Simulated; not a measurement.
zinc blende GaP, (001) cell, strained to Si -3.0% (held in plane at the lattice of Si strained by -3 %): strain -3.61 and -3.61 % in plane, +2.97 % along the normal after relaxing.

```
CELL_PARAMETERS angstrom
      3.75297     0.00000     0.00000
      0.00000     3.75297     0.00000
      0.00000     0.00000     5.66970
ATOMIC_POSITIONS crystal
  Ga 0.00000 0.00000 0.00000
  P  0.50000 0.00000 0.25000
  Ga 0.50000 0.50000 0.50000
  P  0.00000 0.50000 0.75000
```

Levels used, each named beside its values: PBE (plane waves to 420 eV, PAW); r2SCAN (plane waves to 500 eV, PAW); PBE with spin-orbit coupling (plane waves to 420 eV, PAW); HSE06 (plane waves to 420 eV, PAW); HSE06 with spin-orbit coupling (plane waves to 420 eV, PAW). Geometries and values that name no level are of the first. Values not marked SOC have no spin–orbit coupling; PBE gaps are too small against experiment. Its k-point mesh 8×8×6, Fermi–Dirac width 0.01 eV. HSE06 ran on meshes of its own (5×5×4, 5×5×3); its edges and gaps are taken over the mesh and over extra points off it, mostly where PBE has its edges.

All levels ran on one geometry.

```csv
level,mesh,gap (eV),valence edge over the mean potential (eV),conduction edge (eV)
PBE,8×8×6,1.25,3.90,5.15
r2SCAN,8×8×6,1.48,3.73,5.21
HSE06,5×5×4,1.91,3.47,5.38
PBE+SOC,8×8×6,1.22,3.93,5.15
HSE06+SOC,5×5×3,1.88,3.50,5.38
```
